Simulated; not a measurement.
# BN under a change: biaxial strain −4.27 %, plane normal [001], relaxed out of plane

Consider BN in the h-BN type structure (space group P6_3/mmc, No. 194; a = 2.5005 Å, c = 6.4112 Å; layered, stacked along the Cartesian z axis). Axes: x lies along a and z along c of the hexagonal cell.

The change: compressive biaxial strain of 4.27 % in the plane normal to [001], as in epitaxy on a mismatched substrate; the out-of-plane cell vector and the atoms relax.

Calculations: PBEsol-D3(BJ) (plane waves to 420 eV, PAW, no SOC). k-mesh 15×15×5 (Γ-centred); smearing 0.05 eV (Fermi–Dirac).

| quantity | base | changed | shift |
|---|---|---|---|
| space group | P6_3/mmc (No. 194) | P6_3/mmc (No. 194) | – |
| shortest interatomic distance | 1.444 Å | 1.382 Å | -0.062 Å |
| pressure (mean of the normal stresses, compression positive) | 0.00 GPa | 40.11 GPa | +40.11 GPa |
| band gap | 4.08 eV | 4.29 eV | +0.21 eV |
| gap character | indirect, mesh point next to K → M | indirect, the equivalent mesh point next to K → M | – |
| smallest direct gap | 4.49 eV | 4.83 eV | +0.34 eV |
| width of the top valence band | 3.52 eV | 3.79 eV | +0.27 eV |
| out-of-plane strain | – | +0.11 % | – |
| ratio −ε⊥/ε∥ | – | 0.03 | – |

Stability against distortions was not tested.

The program is a first-principles code.
